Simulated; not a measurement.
CsPbBr3: strain along the normal

CsPbBr3 (cubic perovskite, Pm-3m, 43.260 Å³/atom and stress up to 0.01 GPa in the relaxed cell) under an equal strain ε in the (001) plane with the normal axis free, as in a coherent film. PBE in a plane-wave DFT program (PAW, default set), 420 eV, 6×6×6 Γ-centred mesh, Fermi-Dirac smearing 0.05 eV; ions are relaxed, or left where forces stay under 0.02 eV/Å, within the symmetry of each cell. Against the start cell, which lies near the measured one, the relaxed cell differs by 6.9 % in volume; the values below rest on it.

Here s stands for strain and y for normal strain.

```
strain (%)  normal strain (%)
----------  -----------------
-1.20                    0.38
-0.60                    0.19
0.00                     0.00
0.60                    -0.18
1.20                    -0.36
3.00                        ?
```

The 5 complete rows are fitted with a straight line, y against s. Means: s 0, y 0.006. About the means, the sum of products is -1.1100 and the sum of squares of s is 3.6000; the slope is their ratio. Least squares gives y = 0.006 - 0.3083·s. Residuals (row less fit): 0.004, -0.001, -0.006, -0.001, 0.004; standard error 0.005 (degrees of freedom: 3). The slope, -0.308 ± 0.003, is the elastic response of the normal axis, −2C12/C11 for this plane.

**Question.** Predict the withheld y at s = 3.00 from the fit, and compare with the calculation.

**Answer.** y = 0.006 - 0.3083 × 3.0 = -0.919%. The calculation gives -0.87%, 0.049% above the prediction (3.9 % of the range of y with this row included). The row lies outside the fitted rows, so this is an extrapolation. The scatter of the fitted rows lies at the last printed digit.

A polynomial of degree 2 through the 10 other runs of the series gives -0.87 there, so most of the miss is curvature that the fit leaves out. The primitive cell can neither tilt nor turn polar against its symmetry, as such crystals can under strain. Spin-orbit coupling is left out, which can shift these values for the heavy elements here. CsPbBr3 is here the ideal cubic form; the compound distorts at low or room temperature. Rows are the converged runs of the series near zero and its far end; series whose fitted rows scatter by over a few per cent of the range, as at a crossing or softening among them, aren't shown in this form, nor equations of state whose B0' disagrees with the runs' pressures. Most that stay on the fit to the last digits aren't either.
